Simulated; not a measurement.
**fcc Al: the defect V_Al+Ge_Al**

The numbers are results of PBE, PAW (plane waves to 420 eV), not measurements. Cell and caveats: 108-site cell; 4×4×4 shifted k-points; start: the Al site; Al 2.86 Å away; finite-size errors of tenths of an eV; the relaxation kept the symmetry of the starting site; relaxed from one start, so a lower configuration may exist.

Neighbours after relaxation, in Å: of the emptied site: Ge 2.71, Al 2.80, Al 2.80, Al 2.80, Al 2.80, Al 2.81, Al 2.81, Al 2.81 (the shell may go on); of the Ge atom: Al 2.79, Al 2.79, Al 2.79, Al 2.79, Al 2.88, Al 2.88, Al 2.93, Al 2.93 (the shell may go on).

Formation energies E_f are those of the neutral cell. Chemical conditions: host crystal and elements as references (Δμ(Al) = 0.00 eV, Δμ(Ge) = 0.00 eV; Ge taken from its element, since no compound that bounds it was computed at this level; only phases computed here count, gases as isolated molecules at 0 K). Reference phases: Al: fcc Al, Ge: germanium.

The name describes the start; the neighbours show where the atoms ended.

| charge | moment (μB) | point group | largest move off a lattice site (Å) | E_f, host crystal and elements as references (eV) |
|---|---|---|---|---|
| 0 | not spin-polarised | C2v | 0.14 | 0.84 |

Point groups are those of the whole cell at tolerances of 0.03 and 0.1 Å ("near" where only the looser one holds); none is given for unsettled states.

All states together cost about 50 core-minutes (a rough figure).
